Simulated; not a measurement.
A geometry from early in the relaxation of a constructed model of the (111) surface of fcc Cu, (√3x√3)R30° layer of S, one a cell, on the site that continues the host's stacking (bottom of the slab: a bare face, its two planes held).

```
CELL_PARAMETERS angstrom
      3.85020     2.22291     0.00000
     -3.85020     2.22291     0.00000
      0.00000     0.00000    28.50000
ATOMIC_POSITIONS crystal
  Cu 0.00000 0.66667 0.28105
  Cu 0.33333 0.33333 0.28105
  Cu 0.66667 0.00000 0.28105
  Cu 0.00000 0.33333 0.35459
  Cu 0.33333 0.00000 0.35459
  Cu 0.66667 0.66667 0.35459
  Cu 0.00000 0.00000 0.42813
  Cu 0.33333 0.66667 0.42813
  Cu 0.66667 0.33333 0.42813
  Cu 0.00000 0.66667 0.50166
  Cu 0.33333 0.33333 0.50166
  Cu 0.66667 0.00000 0.50166
  Cu 0.00000 0.33333 0.57520
  Cu 0.33333 0.00000 0.57520
  Cu 0.66667 0.66667 0.57520
  Cu 0.00000 0.00000 0.64874
  Cu 0.33333 0.66667 0.64874
  Cu 0.66667 0.33333 0.64874
  S  0.00000 0.66667 0.71895
```

Slab: 19 atoms, 12.5 Å thick at the start with caps and adatoms (thin: gaps and levels are the slab's own); k 10x10x1, smearing 0.1 eV, dipole-corrected; one frame; symmetry of the start imposed; no spin, no spin-orbit, no U.

**Question.** Which of the free atoms feel forces over three tenths of the largest in PBE run with an electronic-structure code, and what are they? Held atoms (counted from 1): 1, 2, 3, 4, 5, 6.

**Answer.** 

```csv
atom,Fx (eV/Å),Fy,Fz
S19,0.00,0.00,-2.95
Cu16,0.22,-0.13,0.90
Cu17,-0.22,-0.13,0.90
Cu18,0.00,0.26,0.90
```
